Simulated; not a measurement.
Start of a relaxation of (SiC)9/(ZnO)11 zinc blende (110) superlattice on SiC (ZnO held in this type, which need not be the stable form):

```xyz
40
Lattice="3.0971 0.0000 0.0000 0.0000 4.3798 0.0000 0.0000 0.0000 32.6234" Properties=species:S:1:pos:R:3 pbc="T T T"
Si     0.0000     0.0000     0.0000
C      1.5485     1.0950     0.0000
Si     1.5485     2.1899     1.5485
C      0.0000     3.2848     1.5485
Si     0.0000     0.0000     3.0970
C      1.5485     1.0950     3.0970
Si     1.5485     2.1899     4.6456
C      0.0000     3.2848     4.6456
Si     0.0000     0.0000     6.1941
C      1.5485     1.0950     6.1941
Si     1.5485     2.1899     7.7426
C      0.0000     3.2848     7.7426
Si     0.0000     0.0000     9.2912
C      1.5485     1.0950     9.2912
Si     1.5485     2.1899    10.8397
C      0.0000     3.2848    10.8397
Si     0.0000     0.0000    12.3882
C      1.5485     1.0950    12.3882
Zn     1.5485     2.1899    14.0119
O      0.0000     3.2848    14.0119
Zn     0.0000     0.0000    15.7107
O      1.5485     1.0950    15.7107
Zn     1.5485     2.1899    17.4094
O      0.0000     3.2848    17.4094
Zn     0.0000     0.0000    19.1082
O      1.5485     1.0950    19.1082
Zn     1.5485     2.1899    20.8070
O      0.0000     3.2848    20.8070
Zn     0.0000     0.0000    22.5058
O      1.5485     1.0950    22.5058
Zn     1.5485     2.1899    24.2046
O      0.0000     3.2848    24.2046
Zn     0.0000     0.0000    25.9034
O      1.5485     1.0950    25.9034
Zn     1.5485     2.1899    27.6022
O      0.0000     3.2848    27.6022
Zn     0.0000     0.0000    29.3009
O      1.5485     1.0950    29.3009
Zn     1.5485     2.1899    30.9997
O      0.0000     3.2848    30.9997
```

Level of theory: PBE (plane waves to 420 eV, PAW). Scalar-relativistic, without spin–orbit coupling. Its k-point mesh 8×6×1, Fermi–Dirac width 0.01 eV.

Held fixed: cell quantities a, b, angles; free forces relaxed under 0.02 eV/Å.

**Question.** What does it relax into, and how much energy is released?

**Answer.** The energy falls by 1.774 eV, and the end has space group Pmm2, which the start had and the run cannot lower.

```xyz
40
Lattice="3.0971 0.0000 0.0000 0.0000 4.3798 0.0000 0.0000 0.0000 32.7232" Properties=species:S:1:pos:R:3 pbc="T T T"
Si     0.0000    -0.0836     0.0473
C      1.5485     0.9136     0.0823
Si     1.5485     2.0379     1.5726
C      0.0000     3.1264     1.5428
Si     0.0000    -0.1496     3.1081
C      1.5485     0.9457     3.1248
Si     1.5485     2.0359     4.6660
C      0.0000     3.1330     4.6605
Si     0.0000    -0.1515     6.2131
C      1.5485     0.9444     6.2131
Si     1.5485     2.0359     7.7602
C      0.0000     3.1330     7.7656
Si     0.0000    -0.1496     9.3181
C      1.5485     0.9457     9.3013
Si     1.5485     2.0379    10.8536
C      0.0000     3.1264    10.8833
Si     0.0000    -0.0836    12.3788
C      1.5485     0.9136    12.3439
Zn     1.5485     2.1011    13.9172
O      0.0000     3.4604    13.9114
Zn     0.0000     0.0801    15.6860
O      1.5485     1.2949    15.7271
Zn     1.5485     2.2701    17.4340
O      0.0000     3.4887    17.4014
Zn     0.0000     0.0743    19.1318
O      1.5485     1.2922    19.1424
Zn     1.5485     2.2653    20.8598
O      0.0000     3.4839    20.8521
Zn     0.0000     0.0726    22.5747
O      1.5485     1.2911    22.5747
Zn     1.5485     2.2653    24.2895
O      0.0000     3.4839    24.2972
Zn     0.0000     0.0743    26.0175
O      1.5485     1.2922    26.0069
Zn     1.5485     2.2701    27.7153
O      0.0000     3.4887    27.7480
Zn     0.0000     0.0801    29.4634
O      1.5485     1.2949    29.4223
Zn     1.5485     2.1011    31.2321
O      0.0000     3.4604    31.2380
```
